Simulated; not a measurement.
This input is the reference run, GaN in the wurtzite structure (space group P6_3mc, No. 186), computed with PBE, PAW, 420 eV (no spin-orbit coupling), earlier PAW set:

Input:
```yaml
crystal:
  lattice:
    - [3.2186129545, 0, 0]
    - [-1.6093064773, 2.7874005836, 0]
    - [0, 0, 5.2435458134]
  atoms:
    - { symbol: Ga, position: [0.6666666667, 0.3333333333, 0.0009633878] }
    - { symbol: Ga, position: [0.3333333333, 0.6666666667, 0.5009633878] }
    - { symbol: N, position: [0.6666666667, 0.3333333333, 0.6242366122] }
    - { symbol: N, position: [0.3333333333, 0.6666666667, 0.1242366122] }
basis: { ecutwfc: 420, ecutrho_ratio: 4, xc_grid: 2, fft_grid_basis: typed }
kpoints: { mp_grid: { grid: [21, 21, 11] } }
hamiltonian:
  xc: pbe
  dispersion: none
  pseudopotentials: { paw: { folder: ./paw }, kind: paw }
scf: { occupations: { method: fermi_dirac, width: 0.0259 }, convergence: { dr2_threshold: 0.0000000004 } }
output: { forces: true, stress: true }
checkpoint: { write: state.ck, write_every: 1000 }
```

Question: Write the input for this change: electron doping at 1.0×10^22 cm⁻³ (0.470 per cell), with a uniform compensating background, the atoms relaxed at fixed cell, and a 300 K Fermi–Dirac width.

Answer: 
Input:
```yaml
crystal:
  lattice:
    - [3.2186129545, 0, 0]
    - [-1.6093064773, 2.7874005836, 0]
    - [0, 0, 5.2435458134]
  atoms:
    - { symbol: Ga, position: [0.6666666667, 0.3333333333, 0.0009633878] }
    - { symbol: Ga, position: [0.3333333333, 0.6666666667, 0.5009633878] }
    - { symbol: N, position: [0.6666666667, 0.3333333333, 0.6242366122] }
    - { symbol: N, position: [0.3333333333, 0.6666666667, 0.1242366122] }
basis: { ecutwfc: 420, ecutrho_ratio: 4, xc_grid: 2, fft_grid_basis: typed }
kpoints: { mp_grid: { grid: [21, 21, 11] } }
hamiltonian:
  xc: pbe
  dispersion: none
  pseudopotentials: { paw: { folder: ./paw }, kind: paw }
total_charge: -0.470428
scf: { occupations: { method: fermi_dirac, width: 0.0259 }, convergence: { dr2_threshold: 0.0000000004 } }
relax: { f_tol: 0.005, max_steps: 30 }
output: { forces: true, stress: true }
checkpoint: { write: state.ck, write_every: 1000 }
```
This is the input that was run.

Charged cell with a jellium background: band edges are those of the host's band count, energies are not comparable with the neutral cell, and many-body gap narrowing is missing. Stability against distortions was not tested.
